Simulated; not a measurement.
**Lu: pressure series**

The parent structure is Lu in the hcp (Mg type) structure (space group P6_3/mmc, No. 194; a = 3.5044 Å, c = 5.4515 Å).

Cell and atoms are relaxed at each pressure.

Level of theory: Kohn–Sham DFT with the r2SCAN functional, run with PAW and 500 eV plane waves, no SOC, earlier PAW set.

Notes on the quantities. enthalpy: H = E + PV relative to the base's energy.

```
case                   enthalpy  lattice parameter a
----------------  -------------  -------------------
base                          –              3.504 Å
pressure −2 GPa   -0.37 eV/atom              3.555 Å
pressure −1 GPa   -0.18 eV/atom              3.529 Å
pressure 0.3 GPa  +0.05 eV/atom              3.498 Å
pressure 0.7 GPa  +0.13 eV/atom                    ?
pressure 1.5 GPa  +0.27 eV/atom              3.471 Å
pressure 3 GPa    +0.53 eV/atom              3.441 Å
pressure 5 GPa    +0.86 eV/atom              3.405 Å
pressure 7.5 GPa  +1.27 eV/atom                    ?
pressure 10 GPa   +1.66 eV/atom              3.330 Å
```

Fill in the withheld entries from the trend.


- pressure 0.7 GPa, lattice parameter a: 3.489 Å
- pressure 7.5 GPa, lattice parameter a: 3.365 Å

Load acts through the strain it causes; cell and atoms are relaxed under it. Stability against distortions was not tested. Competing high-pressure phases were not computed.
